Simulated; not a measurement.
Cell and atoms of liquid or glassy (it is in mid-quench) Si₂₄O₄₉Be: The frame is taken from the quench, at a set temperature of 2537 K (mean kinetic temperature of the ramp that ends there 2978 K), run with the CHGNet potential and a short-range wall. O atoms were pushed apart under 1.9 Å during the dynamics, to hinder bonds among them. The volume is set by the preparation, not predicted. It is a model cell: composition and starting density were chosen by hand, and all elements were melted together. The stretch lasted under a few ps.

```yaml
crystal:
  lattice:
    - [10.33926, 0.00000, 0.00000]
    - [0.00000, 10.33926, 0.00000]
    - [0.00000, 0.00000, 10.33926]
  atoms:
    - { symbol: Si, position: [0.25618, 0.73081, 0.47788] }
    - { symbol: Si, position: [0.84966, 0.66363, 0.13811] }
    - { symbol: Si, position: [0.79456, 0.16001, 0.54746] }
    - { symbol: Si, position: [0.49246, 0.83926, 0.52564] }
    - { symbol: Si, position: [0.10147, 0.29281, 0.91320] }
    - { symbol: Si, position: [0.76777, 0.48009, 0.60361] }
    - { symbol: Si, position: [0.61453, 0.28552, 0.05870] }
    - { symbol: Si, position: [0.35801, 0.41937, 0.03457] }
    - { symbol: Si, position: [0.47989, 0.36147, 0.29095] }
    - { symbol: Si, position: [0.91480, 0.55633, 0.84704] }
    - { symbol: Si, position: [0.63857, 0.03828, 0.94888] }
    - { symbol: Si, position: [0.56290, 0.83354, 0.82983] }
    - { symbol: Si, position: [0.43489, 0.71679, 0.08591] }
    - { symbol: Si, position: [0.14024, 0.67410, 0.21159] }
    - { symbol: Si, position: [0.16121, 0.45025, 0.37805] }
    - { symbol: Si, position: [0.85146, 0.17665, 0.02806] }
    - { symbol: Si, position: [0.88828, 0.45397, 0.34700] }
    - { symbol: Si, position: [0.08061, 0.11437, 0.63129] }
    - { symbol: Si, position: [0.47245, 0.05374, 0.33275] }
    - { symbol: Si, position: [0.19459, 0.12701, 0.39229] }
    - { symbol: Si, position: [0.75917, 0.86965, 0.63459] }
    - { symbol: Si, position: [0.03380, 0.81496, 0.71040] }
    - { symbol: Si, position: [0.64618, 0.86032, 0.16957] }
    - { symbol: Si, position: [0.91678, 0.13406, 0.29249] }
    - { symbol: O, position: [0.84572, 0.53068, 0.72392] }
    - { symbol: O, position: [0.23949, 0.32444, 0.97679] }
    - { symbol: O, position: [0.66464, 0.80026, 0.51991] }
    - { symbol: O, position: [0.85438, 0.58908, 0.97921] }
    - { symbol: O, position: [0.05503, 0.06952, 0.34974] }
    - { symbol: O, position: [0.77982, 0.80636, 0.16944] }
    - { symbol: O, position: [0.00271, 0.20386, 0.98435] }
    - { symbol: O, position: [0.47254, 0.99633, 0.48459] }
    - { symbol: O, position: [0.81007, 0.08579, 0.39096] }
    - { symbol: O, position: [0.13898, 0.50480, 0.22892] }
    - { symbol: O, position: [0.48316, 0.21843, 0.33607] }
    - { symbol: O, position: [0.56350, 0.73181, 0.20966] }
    - { symbol: O, position: [0.63175, 0.90800, 0.01663] }
    - { symbol: O, position: [0.01732, 0.46303, 0.44791] }
    - { symbol: O, position: [0.73131, 0.81402, 0.80732] }
    - { symbol: O, position: [0.77627, 0.08962, 0.90603] }
    - { symbol: O, position: [0.42490, 0.74712, 0.41879] }
    - { symbol: O, position: [0.16042, 0.77482, 0.34772] }
    - { symbol: O, position: [0.45839, 0.79602, 0.95823] }
    - { symbol: O, position: [0.48532, 0.80907, 0.69639] }
    - { symbol: O, position: [0.45731, 0.45131, 0.41422] }
    - { symbol: O, position: [0.97597, 0.72481, 0.82180] }
    - { symbol: O, position: [0.91834, 0.84086, 0.59855] }
    - { symbol: O, position: [0.54696, 0.01660, 0.81886] }
    - { symbol: O, position: [0.60770, 0.48486, 0.64438] }
    - { symbol: O, position: [0.78463, 0.32015, 0.05406] }
    - { symbol: O, position: [0.20497, 0.14522, 0.54864] }
    - { symbol: O, position: [0.08742, 0.97452, 0.71424] }
    - { symbol: O, position: [0.03615, 0.43735, 0.87469] }
    - { symbol: O, position: [0.60671, 0.37201, 0.18739] }
    - { symbol: O, position: [0.48015, 0.30664, 0.99019] }
    - { symbol: O, position: [0.14129, 0.69974, 0.62293] }
    - { symbol: O, position: [0.23352, 0.57521, 0.43537] }
    - { symbol: O, position: [0.75253, 0.30663, 0.62283] }
    - { symbol: O, position: [0.28887, 0.71719, 0.16617] }
    - { symbol: O, position: [0.96010, 0.16390, 0.54573] }
    - { symbol: O, position: [0.87361, 0.53350, 0.21518] }
    - { symbol: O, position: [0.58295, 0.97908, 0.25627] }
    - { symbol: O, position: [0.88149, 0.30756, 0.32851] }
    - { symbol: O, position: [0.31346, 0.06459, 0.30140] }
    - { symbol: O, position: [0.78286, 0.51287, 0.45052] }
    - { symbol: O, position: [0.90265, 0.09782, 0.14007] }
    - { symbol: O, position: [0.35039, 0.42317, 0.20838] }
    - { symbol: O, position: [0.72407, 0.04584, 0.62510] }
    - { symbol: O, position: [0.13298, 0.20149, 0.75388] }
    - { symbol: O, position: [0.45133, 0.54090, 0.00171] }
    - { symbol: O, position: [0.01558, 0.71053, 0.12089] }
    - { symbol: O, position: [0.21045, 0.30111, 0.38315] }
    - { symbol: O, position: [0.63117, 0.13280, 0.07649] }
    - { symbol: Be, position: [0.49932, 0.47847, 0.54333] }
```

All values below come from PBE, scalar-relativistic without spin-orbit coupling (plane waves to 420 eV, PAW). Sampling: the zone centre alone; Fermi-Dirac width 0.1 eV; no spin polarisation.

### Question
What static pressure (without the ions' kinetic part) does the frame have on this sampling and cutoff?

### Answer
-3.11 GPa

### Question
What forces act on the atoms?

### Answer

| atom | Fx | Fy | Fz |
|---|---|---|---|
| Si1 | -4.68 | -4.67 | -2.68 |
| Si2 | 5.32 | 0.06 | -4.30 |
| Si3 | 2.48 | 1.37 | -0.04 |
| Si4 | 5.04 | 1.44 | 2.66 |
| Si5 | -0.31 | 0.79 | -6.02 |
| Si6 | -5.45 | -4.84 | -0.73 |
| Si7 | 2.53 | 2.75 | 1.76 |
| Si8 | 2.02 | -3.17 | 2.68 |
| Si9 | -0.95 | 3.09 | -2.19 |
| Si10 | 7.62 | 1.62 | 4.09 |
| Si11 | -0.95 | 3.97 | -3.56 |
| Si12 | -0.25 | 3.50 | 0.18 |
| Si13 | -1.67 | -5.09 | 2.22 |
| Si14 | 0.87 | -0.44 | 1.68 |
| Si15 | -0.26 | -0.37 | -0.02 |
| Si16 | -0.53 | 3.08 | -6.03 |
| Si17 | 1.65 | 1.50 | 3.20 |
| Si18 | 0.02 | 0.72 | 5.04 |
| Si19 | -2.18 | 3.37 | 2.18 |
| Si20 | 1.51 | 3.97 | -0.88 |
| Si21 | 0.79 | 1.37 | -0.18 |
| Si22 | 1.56 | 0.31 | -3.09 |
| Si23 | -5.78 | 2.40 | 0.21 |
| Si24 | 0.68 | 2.40 | 1.79 |
| O25 | -1.85 | -0.46 | -4.08 |
| O26 | 1.01 | 1.50 | 0.74 |
| O27 | -1.29 | 1.38 | 1.21 |
| O28 | -3.13 | 1.71 | 4.44 |
| O29 | -0.17 | 0.80 | -2.06 |
| O30 | 6.93 | -3.68 | 0.45 |
| O31 | -0.22 | 0.07 | -0.28 |
| O32 | 0.24 | -1.72 | 0.09 |
| O33 | -2.71 | 0.10 | 1.29 |
| O34 | -1.29 | 2.91 | -0.81 |
| O35 | 1.22 | -4.81 | 0.88 |
| O36 | -3.46 | -0.42 | -3.54 |
| O37 | 1.11 | -3.91 | 3.47 |
| O38 | -0.45 | 0.43 | -1.29 |
| O39 | -2.76 | 0.70 | -3.05 |
| O40 | 3.32 | 1.35 | 0.51 |
| O41 | -2.97 | 0.25 | 2.87 |
| O42 | -0.32 | 0.19 | 0.63 |
| O43 | -0.18 | -0.27 | -2.56 |
| O44 | -1.28 | -0.43 | -3.04 |
| O45 | 1.18 | 0.18 | 0.93 |
| O46 | 0.55 | -1.66 | 0.31 |
| O47 | -3.12 | 0.05 | 0.85 |
| O48 | 0.64 | -2.49 | 2.36 |
| O49 | -0.18 | 1.76 | -1.53 |
| O50 | -1.66 | -1.67 | -1.92 |
| O51 | 2.05 | -2.60 | -2.43 |
| O52 | -0.75 | -3.09 | -0.24 |
| O53 | -1.55 | 1.33 | -0.44 |
| O54 | -1.36 | 0.84 | 2.82 |
| O55 | -1.64 | 0.51 | -1.16 |
| O56 | 1.68 | 3.82 | -0.61 |
| O57 | 2.42 | 0.21 | 2.07 |
| O58 | 1.68 | -1.55 | -2.45 |
| O59 | 2.85 | 0.05 | -3.05 |
| O60 | -1.41 | -0.09 | 2.16 |
| O61 | -1.49 | 0.67 | 0.62 |
| O62 | 0.57 | -1.10 | -0.67 |
| O63 | 0.35 | -6.05 | -2.39 |
| O64 | -0.67 | -1.06 | 0.44 |
| O65 | -0.31 | 0.54 | 0.58 |
| O66 | 0.12 | -3.41 | 6.34 |
| O67 | 1.88 | -1.60 | -3.36 |
| O68 | 0.60 | -3.34 | 0.61 |
| O69 | -1.20 | 2.85 | 3.67 |
| O70 | -1.45 | 3.86 | 0.95 |
| O71 | -0.88 | 0.31 | 1.31 |
| O72 | -0.57 | -1.29 | -0.95 |
| O73 | -1.42 | -0.50 | 0.38 |
| Be74 | 2.23 | -0.27 | 0.95 |
(forces in eV/Å)
